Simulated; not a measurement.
A periodic model of amorphous Si24O36N8:

```xyz
68
Lattice="9.6826 0.0000 0.0000 0.0000 9.6826 0.0000 0.0000 0.0000 9.6826" Properties=species:S:1:pos:R:3 pbc="T T T"
Si     9.5703     9.3670     6.2631
Si     1.3139     6.5046     3.0179
Si     0.0585     5.8584     0.3829
Si     7.3117     7.7273     5.9201
Si     2.6771     1.8508     2.0644
Si     0.4983     1.7083     4.0572
Si     6.4897     8.1438     3.5938
Si     5.5953     0.9818     2.0295
Si     8.9353     0.4477     9.0340
Si     3.6421     7.6878     4.5724
Si     6.9754     2.6303     9.6518
Si     4.2910     0.9049     9.6652
Si     4.5122     4.7595     5.1431
Si     1.8270     1.0256     7.8485
Si     9.5231     6.0914     7.1006
Si     6.3156     3.7873     2.7518
Si     8.0117     6.0305     3.5851
Si     4.8868     6.4471     9.3845
Si     6.6149     4.5701     7.3979
Si     7.4633     7.5968     0.8215
Si     4.5096     7.4977     6.8187
Si     9.6814     2.6968     1.2258
Si     3.7193     4.7870     2.2276
Si     1.6664     3.6589     6.1302
O      5.6381     5.3544     8.4431
O      0.8912     6.8053     1.4507
O      2.0445     1.4431     3.5011
O      6.1270     7.7449     7.0832
O      3.1848     3.8000     5.5219
O      8.1708     6.2398     0.2317
O      7.0025     9.0489     4.9486
O      1.4711     0.0213     6.6208
O      3.4214     0.8422     8.3539
O      7.6980     4.4273     3.3001
O      2.3482     5.2397     2.9623
O      1.7238     2.6220     7.4602
O      5.7829     4.2246     6.0395
O      8.0743     5.2824     7.1569
O      1.4875     2.0743     0.9868
O      8.6163     0.4742     7.4003
O      6.4762     9.4335     2.4419
O      8.2431     8.8819     0.1294
O      3.5188     3.2286     1.7864
O      4.8090     7.9469     3.4804
O      0.1149     4.3005     0.9068
O      2.1676     7.6750     3.8117
O      0.8995     0.3757     9.0401
O      9.6522     6.0796     3.8149
O      0.6310     2.9133     5.1233
O      9.3164     2.2513     2.7706
O      9.5071     0.3888     4.7578
O      6.8566     3.1332     8.1268
O      0.9634     5.1233     6.3633
O      0.6057     6.1725     8.5655
O      6.5666     3.7733     1.0926
O      5.8967     7.5672     0.3131
O      3.8277     8.7084     5.8930
O      3.8984     7.2758     8.3411
O      5.9597     2.2025     3.0379
O      4.0572     5.6885     0.8984
N      8.5473     1.9515     0.1636
N      4.0461     6.3360     5.6022
N      4.9556     4.6659     3.4189
N      7.5418     7.2764     2.4824
N      3.8468     0.6560     1.5980
N      9.0294     7.6907     6.4518
N      5.8618     1.3366     0.2607
N      6.9552     6.5841     4.7618
```

These are PBE, scalar-relativistic without spin-orbit coupling (plane waves to 420 eV, PAW) values and carry that method's errors.

A CHGNet melt-quench gave the starting glass, which DFT then relaxed. O and N atoms were pushed apart under 1.9 Å during the dynamics, to hinder bonds among them. The hot cell started wider than the set density and was brought back towards it in steps. It is the lowest in DFT energy of 2 quenches. It is a model cell: composition and starting density were chosen by hand, and all elements were melted together. No dispersion term was used. A short ab initio anneal came between quench and relaxation. Its density started from a set value of 2.55 and ended at 2.49 g/cm³. Cooling (nominally 91 K/ps over its main leg) ran many orders faster than in experiment, which tends to leave more defects and strain. Values belong to this one cell and scatter from quench to quench. The volume was free in the relaxation, at fixed shape. Stress components on the final sampling reach 2.2 GPa.

Bonds are counted up to Si-Si 2.60 Å, Si-O 1.90 Å, Si-N 2.18 Å, O-O 1.58 Å, O-N 1.64 Å, N-N 1.70 Å. Two cations that share two anions don't count as bonded, nor two that share one unless they lie closer than Si-Si 2.38 Å.

Task: Give the coordination numbers, mean bond lengths and angles.

Result: 
The mean coordination of Si by anions comes out as 4.00 (1 with 3, 22 with 4, 1 with 5), the mean coordination of O is 2.00 (36 with 2) and the mean coordination of N is 3.00 (8 with 3). The mean Si-O bond comes out as 1.646 Å (spread 0.026 Å, 72 counted), the mean Si-N bond is 1.750 Å (spread 0.069 Å, 24 counted) and the bond angle at Si comes out as mean 109.4°, spread 9.6°. The bond angle at O is mean 136.6°, spread 17.8°. The bond angle at N is mean 114.2°, spread 17.6°.

Task: Which atoms depart from the most common coordination of their element?

Result: Si7 has 5 (O44 1.70 Å, O31 1.71 Å, O41 1.73 Å, N64 1.76 Å, N68 2.00 Å); Si12 has 3 (O33 1.57 Å, N67 1.65 Å, N65 1.69 Å).

Task: List the pairs of like atoms that count as bonded by the rules above.

Result: There are none by these rules.
